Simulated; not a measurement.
Pressure series in SnTe

The reference is SnTe in the rock salt structure (space group Fm-3m, No. 225; a = 6.3712 Å).

Cell and atoms are relaxed at each pressure.

Computed with an electronic-structure code, r2SCAN, PAW, cutoff 500 eV, no spin-orbit coupling, earlier PAW set.

Notes on the quantities. enthalpy: H = E + PV relative to the base's energy.

```
change             band gap  shortest interatomic distance       enthalpy
-----------------  --------  -----------------------------  -------------
base                0.13 eV                        3.186 Å              –
pressure −2 GPa     0.28 eV                        3.240 Å  -0.41 eV/atom
pressure −1 GPa     0.20 eV                        3.211 Å  -0.20 eV/atom
pressure 0.9 GPa    0.07 eV                        3.165 Å  +0.18 eV/atom
pressure 2.1 GPa       zero                        3.140 Å  +0.41 eV/atom
pressure 9 GPa         zero                        3.032 Å  +1.68 eV/atom
pressure 15 GPa        zero                        2.966 Å  +2.69 eV/atom
pressure 22.5 GPa      zero                        2.901 Å  +3.87 eV/atom
pressure 30 GPa        zero                        2.851 Å  +4.98 eV/atom
```

With Te present, leaving out spin-orbit coupling can change the band edges. Load acts through the strain it causes; cell and atoms are relaxed under it. Whether these cells are dynamically stable was not tested. Competing high-pressure phases were not computed. All final runs are without spin polarisation. The zero or small gap of SnTe can change with the level of theory.
